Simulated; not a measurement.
Ca(OH)₂ (P-3m1, No. 164) was calculated with r²SCAN (plane waves, PAW).

Settings: plane-wave cutoff 560 eV, 12×12×8 k mesh (along the axes of the cell as run), Fermi–Dirac smearing 0.01 eV, scalar-relativistic PAW data made under PBE.

Cell (relaxed at this level):

```
CaH2O2
1.0
    1.79177    -3.10344     0.00000
    1.79177     3.10344     0.00000
    0.00000     0.00000     4.83824
Ca H O
1 2 2
Direct
  0.00000   0.00000   0.00000
  0.33333   0.66667   0.56480
  0.66667   0.33333   0.43520
  0.33333   0.66667   0.76370
  0.66667   0.33333   0.23630
```

Q: Estimate the bulk modulus B0 and band gap that the calculation returns.

A: 
* **bulk modulus B0**: 33.3 GPa
* **band gap**: 4.90 eV (direct)

Note: the relaxation could not lower the start's symmetry, so the cell can be a saddle point above a distorted one; the bulk modulus comes from volumes at which shape and atoms were relaxed.

The computed numbers hold no vibrational or temperature effects.

Computing time: roughly 7 core-minutes.
